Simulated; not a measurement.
Consider this model of liquid or glassy (it is in mid-quench) In9Ga9Zn9O41Ta2. The frame is taken from the quench, at a set temperature of 1667 K (mean kinetic temperature of the ramp that ends there 1775 K), run with the CHGNet potential and a short-range wall. O atoms were pushed apart under 1.9 Å during the dynamics, to hinder bonds among them. The volume is set by the preparation, not predicted. It is a model cell: composition and starting density were chosen by hand, and all elements were melted together. The stretch lasted under a few ps.

```
Ga9In9Ta2Zn9O41
1.0
    9.60890     0.00000     0.00000
    0.00000     9.60890     0.00000
    0.00000     0.00000     9.60890
In Ga Zn O Ta
9 9 9 41 2
Cartesian
  4.03045   4.78850   9.05343
  5.72264   3.37319   6.58336
  8.43340   2.68386   8.50283
  1.15028   3.55724   2.12007
  3.27044   4.08666   4.86190
  7.07703   0.32219   6.40225
  7.61412   6.40128   1.65137
  0.25150   5.24431   5.81792
  0.78441   1.33539   4.67861
  6.24900   6.20599   5.25418
  1.73303   6.44202   2.92543
  0.69743   9.16905   2.17194
  4.76093   1.44797   9.60678
  3.60860   0.55527   6.12142
  8.39663   8.97367   9.05635
  8.46005   8.20511   4.20176
  7.76511   0.74965   2.19394
  4.54329   8.24151   3.93627
  2.57091   7.26962   6.27093
  2.16417   3.12742   7.88311
  7.84246   6.53233   7.82386
  4.80971   5.42080   2.77662
  2.41784   9.09761   9.03348
  7.95235   3.32430   4.39703
  5.15621   8.25233   1.00584
  5.23325   1.45863   3.61821
  5.24173   8.18729   7.81321
  9.56009   0.65051   8.76179
  3.50849   2.69330   9.08200
  7.14482   4.55220   2.84847
  1.99201   5.89563   4.80192
  4.97049   0.49118   7.27346
  4.03273   4.33700   6.91720
  5.21334   6.68750   9.06456
  1.56000   7.71731   0.65399
  7.35414   8.33468   7.83443
  8.24651   4.77052   0.42808
  3.46395   7.24039   2.67527
  1.22248   1.42795   2.51103
  0.24102   3.90672   7.50010
  8.48471   8.66249   2.24027
  7.60621   2.42971   6.23719
  2.87967   4.53518   2.81563
  0.92410   8.59381   3.92432
  0.11014   3.54467   4.02500
  0.18000   6.89016   7.34547
  4.53237   2.38426   5.22557
  8.28337   6.30182   4.49749
  0.35361   5.84431   1.86843
  2.35302   8.85944   7.02048
  7.02201   5.33113   6.54567
  8.67481   7.10876   9.44574
  6.11004   2.97594   8.66605
  7.91167   2.10376   0.77429
  5.15292   4.65970   1.09446
  1.89768   1.64110   6.41201
  5.55404   1.94659   1.72792
  6.72478   0.11281   0.23932
  5.15875   4.79266   4.49942
  1.41121   4.17191   0.02093
  2.46610   5.80630   8.34673
  5.79881   7.43668   2.65953
  7.00493   1.96776   3.42027
  4.64067   7.38197   5.66463
  3.75105   0.35309   4.08867
  6.48694   8.32497   4.80054
  8.59230   0.29017   4.82200
  3.80271   0.00407   0.68812
  0.78506   6.12430   9.11290
  6.74684   3.52189   1.30038
```

Level of theory: PBE, scalar-relativistic without spin-orbit coupling (plane waves to 420 eV, PAW). Sampling: the zone centre alone; Fermi-Dirac width 0.1 eV; no spin polarisation.

What static pressure (without the ions' kinetic part) does the frame have on this sampling and cutoff?

2.69 GPa

Predict the force on each atom.


| atom | Fx | Fy | Fz |
|---|---|---|---|
| In1 | 1.25 | 0.42 | -0.56 |
| In2 | 1.86 | 0.26 | 0.76 |
| In3 | 0.81 | 0.16 | -1.69 |
| In4 | -0.33 | 0.56 | -1.68 |
| In5 | -0.22 | -0.13 | 0.77 |
| In6 | 0.06 | -0.19 | -1.46 |
| In7 | 0.89 | 0.18 | 0.87 |
| In8 | -1.68 | 0.07 | -0.42 |
| In9 | 0.46 | -0.12 | 0.25 |
| Ga10 | -0.91 | 1.91 | -1.78 |
| Ga11 | 1.99 | 0.67 | 0.29 |
| Ga12 | 2.84 | -0.19 | -0.73 |
| Ga13 | 1.16 | 0.55 | 0.33 |
| Ga14 | -2.74 | 1.38 | -1.47 |
| Ga15 | 0.11 | 1.13 | 2.58 |
| Ga16 | 0.02 | -1.85 | 0.70 |
| Ga17 | -2.49 | 1.57 | -1.83 |
| Ga18 | -0.26 | -0.76 | 0.04 |
| Zn19 | 0.55 | -2.19 | -0.91 |
| Zn20 | -1.65 | -0.46 | -0.91 |
| Zn21 | -1.23 | -2.04 | -1.13 |
| Zn22 | -0.98 | 1.39 | -0.66 |
| Zn23 | -0.40 | -0.53 | -0.44 |
| Zn24 | -1.37 | 0.01 | 0.24 |
| Zn25 | -0.12 | -0.56 | -0.70 |
| Zn26 | -1.28 | 0.54 | -0.02 |
| Zn27 | -0.39 | -1.12 | 0.29 |
| O28 | 0.61 | 0.96 | -0.18 |
| O29 | 0.18 | -0.75 | 0.60 |
| O30 | 0.27 | -0.33 | -0.46 |
| O31 | -0.47 | 0.53 | 1.70 |
| O32 | 1.88 | -0.56 | 0.99 |
| O33 | -2.18 | 0.83 | 0.44 |
| O34 | 0.16 | 1.59 | -0.19 |
| O35 | -0.71 | 0.86 | -0.92 |
| O36 | -2.78 | 0.95 | -4.49 |
| O37 | -1.71 | -1.85 | -0.85 |
| O38 | -1.31 | -0.46 | 0.74 |
| O39 | -0.99 | -0.99 | -0.06 |
| O40 | 0.20 | 0.62 | -0.82 |
| O41 | -0.40 | -0.03 | -0.26 |
| O42 | -0.24 | -0.35 | 0.73 |
| O43 | -0.76 | -0.57 | -0.01 |
| O44 | 0.18 | -1.21 | -0.68 |
| O45 | 2.06 | -0.32 | 0.85 |
| O46 | 1.07 | -1.59 | -0.40 |
| O47 | -0.62 | -1.07 | -0.22 |
| O48 | 0.42 | 1.30 | 0.02 |
| O49 | 0.25 | -0.16 | 0.43 |
| O50 | 1.01 | 1.44 | 1.26 |
| O51 | 0.77 | -1.34 | 2.35 |
| O52 | -0.93 | 1.68 | 2.16 |
| O53 | 1.06 | -0.16 | 1.05 |
| O54 | 2.36 | -0.36 | 1.89 |
| O55 | 1.15 | -0.55 | 0.23 |
| O56 | 1.02 | 0.79 | -0.98 |
| O57 | -1.74 | 0.83 | -1.86 |
| O58 | -0.21 | -1.37 | 1.51 |
| O59 | 1.82 | 1.30 | 0.43 |
| O60 | -0.76 | 0.25 | 1.88 |
| O61 | -0.99 | 2.91 | -1.53 |
| O62 | 2.02 | -1.01 | -1.82 |
| O63 | 2.41 | -0.75 | -0.13 |
| O64 | -1.86 | -0.67 | 1.06 |
| O65 | 0.19 | -1.91 | 1.05 |
| O66 | 2.04 | 1.22 | 0.37 |
| O67 | -0.22 | 1.10 | 1.21 |
| O68 | -0.17 | -0.12 | -1.10 |
| Ta69 | 1.09 | -2.10 | 2.87 |
| Ta70 | -1.18 | 0.75 | 0.45 |
(forces in eV/Å)
